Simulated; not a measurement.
An input (Kohn–Sham DFT with the PBE functional, run with PAW and 420 eV plane waves, spin-orbit coupling left out):

Input:
```yaml
crystal:
  lattice:
    - [8.6472517509, 0, 0]
    - [4.3236258754, 7.4887396892, 0]
    - [4.3236258754, -2.4962465631, 3.6660036578]
  atoms:
    - { symbol: Cs, position: [0, 0, 0] }
    - { symbol: Sn, position: [0, 0.5, 0.5] }
    - { symbol: I, position: [0.5, 0, 0] }
    - { symbol: I, position: [0, 0.5, 0] }
    - { symbol: I, position: [0.5, 0.5, 0] }
basis: { ecutwfc: 420, ecutrho_ratio: 4, xc_grid: 2, fft_grid_basis: typed }
kpoints: { mp_grid: { grid: [6, 6, 6] } }
hamiltonian:
  xc: pbe
  dispersion: none
  pseudopotentials: { kind: paw }
scf: { occupations: { method: fermi_dirac, width: 0.05 } }
relax: { f_tol: 0.005, max_steps: 50, cell: { stress_tol: 0.01, fix: [a, b, gamma] } }
output: { forces: true, stress: true }
checkpoint: { write: state.ck, write_every: 1000 }
```

Q: Which symmetry and how many k-points will the program report, and about how many plane waves at Γ?

A: Space group R-3m (ITA 166) with 12 operations, k-points 32 of 216, and 4657 plane waves at Γ.

Q: And the final pressure?

A: 0.37 GPa (compression positive).

The cells carry an imposed strain or load. No phonon test of stability was made. The cell was made from CsSnI3 in the cubic perovskite structure (space group Pm-3m, No. 221) by this change: biaxial strain −2.50 %, plane normal [111], relaxed out of plane. Many cubic perovskites are stable only at high temperature; tilts and polar distortions were not tested.
